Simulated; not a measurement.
Start of a relaxation of (LaScO3)4/(NaTaO3)4 cubic perovskite (001) superlattice on LaScO3 (LaScO3 and NaTaO3 held in this type, which need not be the stable form; untilted, as the cell's symmetry holds it, where a distortion can lie lower):

```yaml
crystal:
  lattice:
    - [4.07074, 0.00000, 0.00000]
    - [0.00000, 4.07074, 0.00000]
    - [0.00000, 0.00000, 31.88747]
  atoms:
    - { symbol: La, position: [0.00000, 0.00000, 0.00000] }
    - { symbol: O, position: [0.50000, 0.50000, 0.00000] }
    - { symbol: Sc, position: [0.50000, 0.50000, 0.06383] }
    - { symbol: O, position: [0.50000, 0.00000, 0.06383] }
    - { symbol: O, position: [0.00000, 0.50000, 0.06383] }
    - { symbol: La, position: [0.00000, 0.00000, 0.12766] }
    - { symbol: O, position: [0.50000, 0.50000, 0.12766] }
    - { symbol: Sc, position: [0.50000, 0.50000, 0.19149] }
    - { symbol: O, position: [0.50000, 0.00000, 0.19149] }
    - { symbol: O, position: [0.00000, 0.50000, 0.19149] }
    - { symbol: La, position: [0.00000, 0.00000, 0.25532] }
    - { symbol: O, position: [0.50000, 0.50000, 0.25532] }
    - { symbol: Sc, position: [0.50000, 0.50000, 0.31915] }
    - { symbol: O, position: [0.50000, 0.00000, 0.31915] }
    - { symbol: O, position: [0.00000, 0.50000, 0.31915] }
    - { symbol: La, position: [0.00000, 0.00000, 0.38298] }
    - { symbol: O, position: [0.50000, 0.50000, 0.38298] }
    - { symbol: Sc, position: [0.50000, 0.50000, 0.44681] }
    - { symbol: O, position: [0.50000, 0.00000, 0.44681] }
    - { symbol: O, position: [0.00000, 0.50000, 0.44681] }
    - { symbol: Na, position: [0.00000, 0.00000, 0.50931] }
    - { symbol: O, position: [0.50000, 0.50000, 0.50931] }
    - { symbol: Ta, position: [0.50000, 0.50000, 0.57048] }
    - { symbol: O, position: [0.50000, 0.00000, 0.57048] }
    - { symbol: O, position: [0.00000, 0.50000, 0.57048] }
    - { symbol: Na, position: [0.00000, 0.00000, 0.63165] }
    - { symbol: O, position: [0.50000, 0.50000, 0.63165] }
    - { symbol: Ta, position: [0.50000, 0.50000, 0.69282] }
    - { symbol: O, position: [0.50000, 0.00000, 0.69282] }
    - { symbol: O, position: [0.00000, 0.50000, 0.69282] }
    - { symbol: Na, position: [0.00000, 0.00000, 0.75399] }
    - { symbol: O, position: [0.50000, 0.50000, 0.75399] }
    - { symbol: Ta, position: [0.50000, 0.50000, 0.81516] }
    - { symbol: O, position: [0.50000, 0.00000, 0.81516] }
    - { symbol: O, position: [0.00000, 0.50000, 0.81516] }
    - { symbol: Na, position: [0.00000, 0.00000, 0.87633] }
    - { symbol: O, position: [0.50000, 0.50000, 0.87633] }
    - { symbol: Ta, position: [0.50000, 0.50000, 0.93750] }
    - { symbol: O, position: [0.50000, 0.00000, 0.93750] }
    - { symbol: O, position: [0.00000, 0.50000, 0.93750] }
```

All values below come from PBE (plane waves to 420 eV, PAW). No spin–orbit coupling; the runs are not spin-polarised. Its k-point mesh 9×9×1, Fermi–Dirac width 0.05 eV.

Held fixed: cell quantities a, b, angles; free forces relaxed under 0.02 eV/Å.

Question: What does it relax into, and how much energy is released?

Answer: The energy falls by 4.818 eV, and the end has space group P4mm, which the start had and the run cannot lower.

```yaml
crystal:
  lattice:
    - [4.07074, 0.00000, 0.00000]
    - [0.00000, 4.07074, 0.00000]
    - [0.00000, 0.00000, 33.19487]
  atoms:
    - { symbol: La, position: [0.00000, 0.00000, 0.00499] }
    - { symbol: O, position: [0.50000, 0.50000, 0.99137] }
    - { symbol: Sc, position: [0.50000, 0.50000, 0.06131] }
    - { symbol: O, position: [0.50000, 0.00000, 0.04802] }
    - { symbol: O, position: [0.00000, 0.50000, 0.04802] }
    - { symbol: La, position: [0.00000, 0.00000, 0.13854] }
    - { symbol: O, position: [0.50000, 0.50000, 0.12100] }
    - { symbol: Sc, position: [0.50000, 0.50000, 0.19284] }
    - { symbol: O, position: [0.50000, 0.00000, 0.18058] }
    - { symbol: O, position: [0.00000, 0.50000, 0.18058] }
    - { symbol: La, position: [0.00000, 0.00000, 0.27029] }
    - { symbol: O, position: [0.50000, 0.50000, 0.25264] }
    - { symbol: Sc, position: [0.50000, 0.50000, 0.32460] }
    - { symbol: O, position: [0.50000, 0.00000, 0.31234] }
    - { symbol: O, position: [0.00000, 0.50000, 0.31234] }
    - { symbol: La, position: [0.00000, 0.00000, 0.40159] }
    - { symbol: O, position: [0.50000, 0.50000, 0.38435] }
    - { symbol: Sc, position: [0.50000, 0.50000, 0.45496] }
    - { symbol: O, position: [0.50000, 0.00000, 0.44291] }
    - { symbol: O, position: [0.00000, 0.50000, 0.44291] }
    - { symbol: Na, position: [0.00000, 0.00000, 0.52523] }
    - { symbol: O, position: [0.50000, 0.50000, 0.51673] }
    - { symbol: Ta, position: [0.50000, 0.50000, 0.57464] }
    - { symbol: O, position: [0.50000, 0.00000, 0.57615] }
    - { symbol: O, position: [0.00000, 0.50000, 0.57615] }
    - { symbol: Na, position: [0.00000, 0.00000, 0.63611] }
    - { symbol: O, position: [0.50000, 0.50000, 0.63573] }
    - { symbol: Ta, position: [0.50000, 0.50000, 0.69423] }
    - { symbol: O, position: [0.50000, 0.00000, 0.69530] }
    - { symbol: O, position: [0.00000, 0.50000, 0.69530] }
    - { symbol: Na, position: [0.00000, 0.00000, 0.75231] }
    - { symbol: O, position: [0.50000, 0.50000, 0.75466] }
    - { symbol: Ta, position: [0.50000, 0.50000, 0.81349] }
    - { symbol: O, position: [0.50000, 0.00000, 0.81439] }
    - { symbol: O, position: [0.00000, 0.50000, 0.81439] }
    - { symbol: Na, position: [0.00000, 0.00000, 0.86848] }
    - { symbol: O, position: [0.50000, 0.50000, 0.87360] }
    - { symbol: Ta, position: [0.50000, 0.50000, 0.93338] }
    - { symbol: O, position: [0.50000, 0.00000, 0.93485] }
    - { symbol: O, position: [0.00000, 0.50000, 0.93485] }
```
